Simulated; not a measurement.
Rock-salt AlN (model structure) (like a known high-pressure phase) was calculated with PBEsol (plane waves, PAW).

Run with plane-wave cutoff 500 eV, 16×16×16 k mesh, Fermi–Dirac smearing 0.05 eV, scalar-relativistic PAW data made under PBE.

Cell (relaxed at this level):

```
AlN
1.0
    0.00000     2.02266     2.02266
    2.02266     0.00000     2.02266
    2.02266     2.02266     0.00000
Al N
1 1
Direct
  0.00000   0.00000   0.00000
  0.50000   0.50000   0.50000
```

Q: Predict the band gap.

A: 
- band gap = 4.55 eV (on the SCF k mesh)

Static lattice: no zero-point or thermal effects.

A model structure was made by putting elements into a prototype or built by hand; it is no filed structure, need not be a known phase, and can be a saddle point held by its symmetry.

The program is a first-principles code.
